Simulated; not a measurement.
We consider BN (R3m, No. 160, 2 atoms in the cell; start mp-13150; a measured phase of this formula has another space group), described by dielectric-dependent PBEsol hybrid (PAW).

Numerical settings: plane-wave cutoff 460 eV, 12×12×12 k mesh, Fermi–Dirac smearing 0.01 eV, scalar-relativistic PAW data made under PBE.

Cell (relaxed with PBEsol):

```
BN
1.0
    1.25183     0.72274     3.49643
   -1.25183     0.72274     3.49643
    0.00000    -1.44549     3.49643
B N
1 1
Direct
  0.99962   0.99962   0.99962
  0.33281   0.33281   0.33281
```

Predict the band gap, smallest direct gap on the k points sampled and Γ–Γ gap.


band gap: 6.27 eV (indirect)
smallest direct gap on the k points sampled: 6.82 eV
Γ–Γ gap: 8.27 eV

Note: cell and atoms aren't relaxed at this level (pressure -4.2 GPa); the cell has widely spaced layers and the level no dispersion term, so their spacing and the moduli can rest on weak binding.

The result took about 3.0 core-minutes (a rough figure).

A start named mp-… is a Materials Project structure, which need not be a measured phase.

The program is a code for electronic structure.
